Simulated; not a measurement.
**Ge (P6₃/mmc, No. 194, 4 atoms in the cell; start mp-1007760; another form than the element's usual one): cohesive energy by level of theory**

No measured value is used here.

```
level (code)         value (eV/atom)  cell (Å³/atom)
-------------------  ---------------  --------------
LDA                    4.57           22.16
PBE                    3.71           23.86
PBEsol                 4.14           22.81
PBE-D3(BJ)                …           23.11
r²SCAN                    …           22.81
HSE06                  3.71           22.93
PBE0                   3.70           22.86
```

Question: Fill in the missing entries.

Answer: 
- PBE-D3(BJ), value (eV/atom): 4.00
- r²SCAN, value (eV/atom): 3.86

Free atoms are spin-polarised, in the lowest state found; at levels without +SOC their spin–orbit coupling is left out.  LDA, PBE, PBEsol, PBE-D3(BJ), r²SCAN, HSE06, PBE0: the relaxation could not lower the start's symmetry, so the cell can be a saddle point above a distorted one. Each level is taken at its own relaxed cell. Cutoffs and k meshes differ between the levels. The program's density-functional and Hartree–Fock values are scalar-relativistic unless marked +SOC, with PAW data made under PBE.

A start named mp-… is a Materials Project structure, which need not be a measured phase.
